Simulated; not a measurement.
The structure below was relaxed with PBEsol, no spin-orbit coupling.

```xyz
10
Lattice="0.0000 4.1446 4.1446 4.1446 0.0000 4.1446 4.1446 4.1446 0.0000" Properties=species:S:1:pos:R:3 pbc="T T T"
Rb     2.0723     2.0723     2.0723
Rb     6.2169     6.2169     6.2169
Li     4.1446     4.1446     4.1446
Ge     0.0000     0.0000     0.0000
F      4.1446     4.1446     2.0098
F      4.1446     4.1446     6.2794
F      2.0098     4.1446     4.1446
F      6.2794     4.1446     4.1446
F      4.1446     2.0098     4.1446
F      4.1446     6.2794     4.1446
```

Q: Find the space group and the Wyckoff positions.

A: Space group Fm-3m (No. 225); a = 8.289 Å, b = 8.289 Å, c = 8.289 Å, α = 90.00°, β = 90.00°, γ = 90.00°

```json
[
 {"atom": "Rb", "site": "8c", "symmetry": "-43m", "x": "0.2500", "y": "0.2500", "z": "0.2500"},
 {"atom": "Li", "site": "4b", "symmetry": "m-3m", "x": "0.5000", "y": "0.5000", "z": "0.5000"},
 {"atom": "Ge", "site": "4a", "symmetry": "m-3m", "x": "0.0000", "y": "0.0000", "z": "0.0000"},
 {"atom": "F", "site": "24e", "symmetry": "4m.m", "x": "0.0000", "y": "0.0000", "z": "0.2425"}
]
```

Q: Describe the coordination.

A: The crystal has 40 atoms in its conventional cell. Cell: a = 8.289 Å, b = 8.289 Å, c = 8.289 Å, α = 90.00°, β = 90.00°, γ = 90.00°. Rb has 12 F at 2.931 Å. Li has 6 F at 2.135 Å (octahedral). Ge sees 6 F at 2.010 Å. F is coordinated by 1 Ge at 2.010 Å and 1 Li at 2.135 Å and 4 Rb at 2.931 Å (octahedral). (Neighbours: up to the widest gap in distance over summed covalent radii, below 1.35, at either atom; cation-cation and far metal-metal contacts left out.)

Stability against distortions was not tested. All final runs are without spin polarisation. An odd electron count without spin: Rb2LiGeF6. The cell was made from Rb2LiAsF6 by this change: As → Ge; the result is a hypothetical phase, not in the database extracts checked.
